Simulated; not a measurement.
Parameter sweep on a (111) slab of Nb3Sn (cut from a parent of space group no. 223; 16 atoms in the cell)

```
CELL_PARAMETERS angstrom
      7.41711     0.00000     0.00000
      3.70856     6.42341     0.00000
      0.00000     0.00000    21.37980
ATOMIC_POSITIONS crystal
  Nb 0.03456 0.17022 0.44608
  Nb 0.20122 0.33689 0.37418
  Nb 0.95122 0.83689 0.37418
  Nb 0.28456 0.67022 0.44608
  Nb 0.70122 0.58689 0.37418
  Nb 0.53456 0.92022 0.44608
  Nb 0.70122 0.83689 0.58986
  Nb 0.86789 0.00356 0.51797
  Nb 0.61789 0.50356 0.51797
  Nb 0.95122 0.33689 0.58986
  Nb 0.36789 0.25356 0.51797
  Nb 0.20122 0.58689 0.58986
  Sn 0.95122 0.58689 0.48202
  Sn 0.61789 0.25356 0.41014
  Sn 0.61789 0.25356 0.62582
  Sn 0.28456 0.92022 0.55392
```

Base run A: PBE, PAW files, self-consistent single point.

Its settings: basis.ecutwfc = 420 eV; kpoints.mp_grid.grid = 4 4 1; hamiltonian.xc = pbe; hamiltonian.pseudopotentials = {kind: paw} (the program's default PAW files); scf.occupations.method = gaussian; scf.occupations.width = 0.2 eV; efield.axis = 3; efield.dipole_correction = true.

The starting cell comes from a database of computed structures (which also holds hypothetical and non-ambient phases and stackings), without a prior relaxation at this level. The slab is cut from that crystal, and its faces are unrelaxed. Its lattice was rescaled in the plane by a random factor within 2.5 % of one. Spin polarisation is off. In the base run, forces exceed 1 eV/Å.

Absolute energies have different zeros for different potentials, functionals, Hubbard and dispersion terms and are not compared across them.

Run A gave: largest force (eV/Å) 1.469.

Runs:
- B: hamiltonian.xc: pbe → lda [LDA (PW92)]
- C: hamiltonian.xc: pbe → pbesol [PBEsol]
- D: hamiltonian.xc: pbe → rpbe [RPBE]
- E: hamiltonian.xc: pbe → revpbe [revPBE]
- F: hamiltonian.xc: pbe → blyp [BLYP]
- G: basis.ecutwfc: 420 eV → 500 eV; hamiltonian.xc: pbe → r2scan [r2SCAN]

**Question.** What does run G change against A?

**Answer.** The largest force goes from 1.469 to 1.631 eV/Å.

**Question.** What does run C change against A?

**Answer.** The largest force goes from 1.469 to 1.819 eV/Å.

```json
[
 {"run": "A", "largest force (eV/Å)": "1.469"},
 {"run": "B", "largest force (eV/Å)": "2.058"},
 {"run": "C", "largest force (eV/Å)": "1.819"},
 {"run": "D", "largest force (eV/Å)": "1.297"},
 {"run": "E", "largest force (eV/Å)": "1.347"},
 {"run": "F", "largest force (eV/Å)": "1.101"},
 {"run": "G", "largest force (eV/Å)": "1.631"}
]
```

Keys are those of the program.
